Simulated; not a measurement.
Consider HgS in the zinc blende structure (space group F-43m, No. 216; a = 5.876 Å). Axes: x, y, z lie along the cube axes.

Calculations: Kohn–Sham DFT with the PBEsol functional, run with PAW and 420 eV plane waves, without spin-orbit coupling.

For the base:

| Property | Result |
|---|---|
| Volume per atom | 25.36 Å³ |
| Pressure | 0.0 GPa |

One thing is altered: biaxial strain +2.50 %, plane normal [001], relaxed out of plane (Cartesian); in-plane vectors clamped, the third vector and the atoms free.

### Question
How does this affect the energy relative to the base?

### Answer
The energy increases by 4.0 meV/atom.

### Question
What happens to the volume per atom?

### Answer
The volume per atom grows by 0.24 Å³ to 25.60 Å³.

### Question
Predict the new pressure.

### Answer
The pressure (mean of the normal stresses, compression positive) goes from zero to -0.7 GPa.

With Hg present, leaving out spin-orbit coupling can change the band edges. Stability against distortions was not tested. The final runs are not spin-polarised.
